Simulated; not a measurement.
## Ag: alloy series

Base system: Ag in the fcc (Cu type) structure (space group Fm-3m, No. 225).

```yaml
crystal:
  lattice:
    - [0.00000, 2.02719, 2.02719]
    - [2.02719, 0.00000, 2.02719]
    - [2.02719, 2.02719, 0.00000]
  atoms:
    - { symbol: Ag, position: [0.00000, 0.00000, 0.00000] }
```

The other end (x = 1) is Cu in the fcc (Cu type) structure (space group Fm-3m, No. 225): 11.32 Å³/atom, gap zero.

Cu replaces a fraction x of Ag; each row is one arrangement (x, atoms in the cell, starting space group or random), fully relaxed.

Method: PBEsol, PAW, cutoff 420 eV, scalar-relativistic without spin-orbit coupling.

Notes on the quantities. mixing energy: to 0.01 eV only: unlike meshes or grids; deviation of the volume from the linear: Vegard-type) interpolation.

| variant | mixing energy | deviation of the volume from the linear | density | shortest interatomic distance |
|---|---|---|---|---|
| base | – | – | 10.75 g/cm³ | 2.867 Å |
| x(Cu) = 0.25, 4 atoms, P4/mmm | +0.05 eV/atom | +0.1 % | 10.47 g/cm³ | 2.665 Å |
| x(Cu) = 0.25, 4 atoms, Cmmm | +0.09 eV/atom | +0.8 % | 10.40 g/cm³ | 2.789 Å |
| x(Cu) = 0.75, 4 atoms, Pmmm | +0.08 eV/atom | +0.6 % | 9.74 g/cm³ | 2.466 Å |
| x(Cu) = 0.75, 4 atoms, P4/mmm | +0.07 eV/atom | +0.5 % | 9.75 g/cm³ | 2.477 Å |

These are small ordered cells, not random alloys; other orderings at the same x differ. Whether these cells are dynamically stable was not tested. The final runs are not spin-polarised.
